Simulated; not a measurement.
Input:

End structure of a constructed model of the (111) surface of silicon, (√3x√3)R30° Ag adatom at H3 (bottom of the slab: 3 F on 3 bottom sites):

```yaml
crystal:
  lattice:
    - [5.80181, 3.34968, 0.00000]
    - [-5.80181, 3.34968, 0.00000]
    - [0.00000, 0.00000, 29.50000]
  atoms:
    - { symbol: Si, position: [0.00000, 0.00000, 0.33002] }
    - { symbol: Si, position: [0.33333, 0.66667, 0.33002] }
    - { symbol: Si, position: [0.66667, 0.33333, 0.33002] }
    - { symbol: Si, position: [0.00000, 0.66667, 0.35678] }
    - { symbol: Si, position: [0.33333, 0.33333, 0.35678] }
    - { symbol: Si, position: [0.66667, 0.00000, 0.35678] }
    - { symbol: Si, position: [0.00000, 0.66556, 0.43696] }
    - { symbol: Si, position: [0.33223, 0.33333, 0.43696] }
    - { symbol: Si, position: [0.66777, 0.00111, 0.43696] }
    - { symbol: Si, position: [0.00000, 0.33333, 0.46470] }
    - { symbol: Si, position: [0.33333, 0.00000, 0.46322] }
    - { symbol: Si, position: [0.66667, 0.66667, 0.46322] }
    - { symbol: Si, position: [0.00000, 0.33333, 0.54550] }
    - { symbol: Si, position: [0.33333, 0.00000, 0.54342] }
    - { symbol: Si, position: [0.66667, 0.66667, 0.54342] }
    - { symbol: Si, position: [0.00000, 0.99609, 0.57053] }
    - { symbol: Si, position: [0.33725, 0.67058, 0.57053] }
    - { symbol: Si, position: [0.66275, 0.33333, 0.57053] }
    - { symbol: Si, position: [0.00000, 0.99116, 0.65138] }
    - { symbol: Si, position: [0.34218, 0.67551, 0.65138] }
    - { symbol: Si, position: [0.65782, 0.33333, 0.65138] }
    - { symbol: Si, position: [0.00000, 0.65610, 0.67664] }
    - { symbol: Si, position: [0.32276, 0.33333, 0.67664] }
    - { symbol: Si, position: [0.67724, 0.01057, 0.67664] }
    - { symbol: F, position: [0.00000, 0.99899, 0.27514] }
    - { symbol: F, position: [0.33435, 0.66768, 0.27514] }
    - { symbol: F, position: [0.66565, 0.33333, 0.27514] }
    - { symbol: Ag, position: [0.00000, 0.33333, 0.72903] }
```

Model: 28-atom slab, 13.4 Å thick at the start with caps and adatoms (thin: gaps and levels are the slab's own), 5x5x1 mesh, Fermi-Dirac 0.025 eV, dipole correction, 6 atoms held, the rest relaxed; symmetry of the start imposed; no spin (no spin-polarised run to compare, though such a face may carry moments), no spin-orbit, no U. The slab shows no gap over 0.04 eV on its mesh. In PBE it is, or lies within 0.01 eV a 1x1 cell of, the lowest of the 2 structures of its composition computed so far; subsurface sites and larger cells were not tried.

Question: Predict the work function of the top face from PBE run with an electronic-structure code.

Answer: 4.52 eV
